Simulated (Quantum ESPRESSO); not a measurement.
Quantum ESPRESSO is run on a (001) slab of Tc (cut from a double-hcp parent, stacking ABAC, space group no. 194, not the stable hcp phase; 4 atoms in the cell), and the run fails. The aim is a self-consistent single point with DFT, PBE, plane waves, SSSP 1.1.2 efficiency (PBE) pseudopotentials.

Cell that was meant: a = 2.8067 Å, b = 2.8067 Å, c = 22.5772 Å, α = 90.00°, β = 90.00°, γ = 120.00°.

Part of the input:

```fortran
/
&ELECTRONS
  conv_thr = 1.0d-10,
  electron_maxstep = 5,
  mixing_beta = 0.3,
  mixing_mode = 'local-TF',
/
```

Output, abridged:

```
     Self-consistent Calculation

     iteration #  1     ecut=    60.00 Ry     beta= 0.30

     total energy              =    -644.89110489 Ry
     estimated scf accuracy    <       2.15230273 Ry

     iteration #  2     ecut=    60.00 Ry     beta= 0.30

     total energy              =    -644.86863912 Ry
     estimated scf accuracy    <       0.62183488 Ry

     iteration #  3     ecut=    60.00 Ry     beta= 0.30

     total energy              =    -644.82659058 Ry
     estimated scf accuracy    <       0.20248204 Ry

     iteration #  4     ecut=    60.00 Ry     beta= 0.30

     total energy              =    -644.85345668 Ry
     estimated scf accuracy    <       0.03703338 Ry

     iteration #  5     ecut=    60.00 Ry     beta= 0.30

     total energy              =    -644.85156305 Ry
     estimated scf accuracy    <       0.02219147 Ry
     End of self-consistent calculation

     convergence NOT achieved after   5 iterations: stopping

   JOB DONE.
```

Task: What is wrong, and how is it fixed?

Result: The fault is an iteration limit that is too low. The loop is cut before its threshold is met, so whatever is printed at the end is not self-consistent. To fix it, raise the limit, or leave it to the default. The run ended unconverged after 5 iterations.

An input that runs soundly differs in these lines (not the only fix; some lines may just follow from the change or write a value another way):
```diff
-  electron_maxstep = 5,
```

With that input, the run converged in 25 iterations: free energy E − TS -8773.5902 eV; Fermi level (on the code's own zero) 5.57 eV; pressure averaged over the cell with its vacuum -7.36 GPa; largest force (vector length) 1.793 eV/Å (DFT, PBE, plane waves, SSSP 1.1.2 efficiency (PBE) pseudopotentials).

On the sound input: the starting cell comes from a database of computed structures (which also holds hypothetical and non-ambient phases and stackings), without a prior relaxation at this level. The slab is cut from that crystal, and its faces are unrelaxed. Its lattice was rescaled in the plane by a random factor within 2.5 % of one. Spin polarisation is off. The two faces of this cut differ, and no dipole correction was used. Forces in this geometry exceed 1 eV/Å.
